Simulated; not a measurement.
Starting geometry of a relaxation of a model of amorphous C$_{100}$, as a machine-learned potential (CHGNet) left it. It is a model cell: composition and starting density were chosen by hand, and all elements were melted together.

```xyz
100
Lattice="9.5374 0.0000 0.0000 0.0000 9.5374 0.0000 0.0000 0.0000 9.5374" Properties=species:S:1:pos:R:3 pbc="T T T"
C      5.0415     3.2169     4.2478
C      8.3492     1.6924     7.0049
C      4.8663     3.2251     0.1952
C      3.4328     4.4569     2.7463
C      4.7936     9.4596     1.9406
C      1.0706     4.5153     3.1296
C      4.1717     7.2758     6.3953
C      8.0678     8.4854     8.0505
C      1.5194     2.4613     8.6963
C      7.7716     8.8122     5.8435
C      9.3300     0.6463     4.9239
C      8.4901     9.0443     1.9352
C      8.7223     8.3746     6.7754
C      9.4217     4.5979     2.4387
C      6.8768     8.2576     4.9554
C      2.4443     1.7500     5.2650
C      1.9722     6.2996     6.6984
C      2.9221     6.5994     4.4624
C      6.8670     1.1032     2.0635
C      2.2945     5.1600     2.6280
C      6.7854     2.7217     5.6843
C      0.4479     4.4534     7.6177
C      6.7364     7.5847     0.2841
C      0.7769     9.2945     5.2578
C      6.3583     2.3556     1.7845
C      9.1975     5.6863     0.2682
C      1.5691     0.7265     1.5444
C      7.3506     3.3922     1.5915
C      2.7730     7.6447     0.8295
C      8.9372     9.5246     0.5975
C      3.8647     2.3797     7.4346
C      2.7179     2.1423     9.4035
C      7.6309     4.1908     7.2984
C      5.0545     2.3501     1.2589
C      4.1859     8.3615     2.7070
C      5.9868     6.0003     2.2403
C      8.6847     4.2822     8.1764
C      8.8534     1.2812     8.2034
C      5.6944     4.4089     0.2465
C      2.3139     3.6305     6.5622
C      6.8601     1.4289     5.2262
C      1.7657     9.4262     4.0632
C      8.5832     3.3862     2.3332
C      8.1469     0.9369     2.4956
C      5.4972     6.9604     0.2845
C      6.1499     5.0325     5.6447
C      2.7508     1.3940     1.0679
C      2.7990     0.8313     4.2578
C      1.2653     9.3182     2.7489
C      7.0802     4.2292     0.5132
C      0.8966     5.7842     7.5862
C      0.4454     1.6950     9.0295
C      0.5402     7.1151     1.8695
C      2.7475     6.4732     3.0515
C      3.8059     1.3699     3.2996
C      2.8872     7.3268     6.9486
C      5.7238     9.0173     4.5613
C      6.2293     5.8152     4.4882
C      6.7757     5.3085     6.8892
C      0.3770     6.4209     8.7420
C      2.0052     4.4081     5.3856
C      3.4226     7.9029     9.0927
C      1.4431     3.4773     7.5975
C      2.6194     8.2368     7.9772
C      6.1461     9.4521     1.8346
C      8.3854     0.0531     8.8546
C      0.5203     0.8294     0.6317
C      7.2140     7.5136     8.5134
C      5.1633     7.1498     7.4083
C      3.3221     7.4292     2.1650
C      9.3725     5.8669     1.6295
C      4.6037     8.2558     4.0588
C      0.5395     8.6820     6.6347
C      8.2646     4.7763     9.3687
C      5.7550     0.8763     4.6563
C      7.1100     8.2212     1.6850
C      5.6082     5.2636     3.3464
C      1.4474     3.7705     4.2955
C      5.5421     5.7273     0.9185
C      6.8477     7.0560     4.1277
C      1.3202     2.4181     4.5483
C      6.7408     7.1128     2.6651
C      8.8516     2.0920     2.9957
C      3.9795     7.3753     4.9615
C      4.8507     1.8467     4.0591
C      3.9241     2.6921     8.7446
C      0.7614     7.7313     8.9868
C      5.8846     3.6717     5.2649
C      7.7028     2.9557     6.6822
C      3.0926     2.4530     6.3046
C      4.6521     7.3483     8.7459
C      8.0296     0.7358     5.7637
C      2.1923     5.7709     5.4287
C      1.4048     7.5428     0.7345
C      6.4978     6.6115     7.4954
C      0.1608     1.7781     4.0998
C      4.0737     1.2887     1.7869
C      4.5836     4.2494     3.3556
C      0.2213     8.3524     2.4324
C      1.2597     8.5495     7.9073
```

These are PBE-D3(BJ), scalar-relativistic without spin-orbit coupling (plane waves to 420 eV, PAW) values and carry that method's errors. Sampling: one k-point at (1/4, 1/4, 1/4); Fermi-Dirac width 0.05 eV; no spin polarisation. One k-point is coarse where levels lie close to the Fermi energy, as here: forces can move by some tenths of an eV/Å on a denser mesh. The cell may change its volume, not its shape.

Bonds are counted up to C-C 1.78 Å.

What does the relaxation do?

The energy falls by 48 meV/atom in 20 steps, and the largest force component goes from 2.63 to 0.006 eV/Å. Self-consistency was reached. The volume changes by +3.7 %, to 899.7 Å³ (the energy change holds a step of up to some meV/atom where a fresh plane-wave basis is taken at the new cell). Stress components of up to 3.0 GPa stay. Mean coordination at one set of cut-offs (metal atoms count anions alone where O, N, F or Cl are present): C 3.02 to 3.04. A later run seeded with moments lost them.

How do the atoms move (Å, apart from the cell's own change and a common shift)?


```csv
atom,dx,dy,dz
C87,-0.11,0.36,0.32
C30,0.26,-0.36,-0.18
C22,-0.03,0.26,0.26
C60,-0.14,0.30,0.15
C4,-0.02,-0.34,0.07
C51,-0.03,0.26,0.19
C40,-0.30,-0.01,0.05
C37,-0.08,0.24,0.14
C26,-0.10,0.20,0.15
C63,-0.16,0.13,0.16
C90,-0.20,0.02,0.12
C74,-0.10,0.17,0.13
C20,0.10,-0.16,0.13
C31,-0.12,0.18,0.03
C53,0.14,-0.03,0.16
C29,0.10,-0.18,0.02
C45,0.06,-0.12,-0.16
C9,-0.12,0.11,0.12
C61,-0.18,0.04,0.05
C66,0.09,-0.09,-0.14
C62,0.04,-0.19,0.01
C44,0.01,-0.11,-0.15
C94,0.12,-0.04,0.14
C86,-0.15,0.09,0.06
C19,0.02,-0.08,-0.15
C91,0.01,-0.13,-0.11
C10,0.08,0.01,-0.15
C46,0.14,0.01,-0.09
C48,-0.01,0.12,-0.11
C8,0.06,-0.10,-0.12
C81,-0.15,-0.02,0.05
C32,-0.11,0.08,0.07
C59,0.12,0.05,-0.08
C17,-0.03,0.15,0.04
C13,0.10,-0.04,-0.11
C24,0.10,0.11,0.04
C100,0.07,0.06,0.12
C70,0.07,-0.13,0.03
C55,-0.05,0.14,-0.02
C12,0.02,-0.13,-0.07
C15,0.02,0.05,-0.13
C52,-0.09,0.01,0.10
C42,0.02,0.08,-0.10
C33,0.11,0.04,-0.05
C65,-0.01,-0.08,-0.10
C56,0.00,0.12,-0.03
C83,-0.01,-0.09,-0.08
C71,0.08,-0.01,0.08
C6,0.04,-0.11,-0.03
C16,-0.11,-0.01,0.04
C28,0.02,-0.10,-0.05
C7,0.01,0.09,-0.06
C69,-0.01,0.00,-0.11
C5,-0.01,-0.08,-0.08
C89,0.11,0.01,0.00
C80,0.00,0.00,-0.11
C57,0.03,0.05,-0.09
C95,0.04,-0.02,-0.10
C96,-0.08,-0.06,-0.04
C50,-0.03,0.02,0.10
C88,0.10,0.02,0.01
C75,0.02,0.07,-0.08
C25,0.01,-0.07,-0.07
C1,0.04,0.05,0.07
C54,0.02,-0.08,0.05
C43,0.00,-0.09,-0.02
C99,-0.03,-0.05,0.07
C78,-0.07,-0.03,0.04
C64,-0.01,-0.04,0.08
C14,0.02,-0.09,-0.01
C77,0.02,-0.02,-0.08
C35,0.03,-0.07,-0.04
C85,0.02,0.08,0.04
C68,0.01,-0.02,-0.08
C98,0.08,-0.01,0.01
C3,-0.07,-0.02,0.03
C93,-0.02,0.01,0.08
C73,0.07,0.03,0.02
C58,0.04,-0.01,-0.07
C38,0.01,-0.07,0.03
C23,0.01,0.02,-0.07
C34,0.00,-0.07,-0.04
C79,-0.06,-0.01,-0.04
C21,0.07,0.01,0.01
C36,0.00,-0.02,-0.07
C76,-0.01,-0.03,-0.06
C97,-0.01,-0.07,-0.01
C49,0.02,-0.01,-0.06
C92,-0.03,0.02,0.05
C67,0.02,-0.05,-0.02
C84,0.01,0.00,-0.06
C27,0.02,-0.05,-0.02
C39,-0.03,-0.04,0.02
C72,0.02,0.00,-0.05
C82,0.01,-0.01,-0.05
C18,-0.01,-0.04,0.02
C41,0.02,0.04,0.00
C47,-0.02,-0.03,0.00
C11,-0.01,-0.01,0.03
C2,0.02,0.00,0.01
```
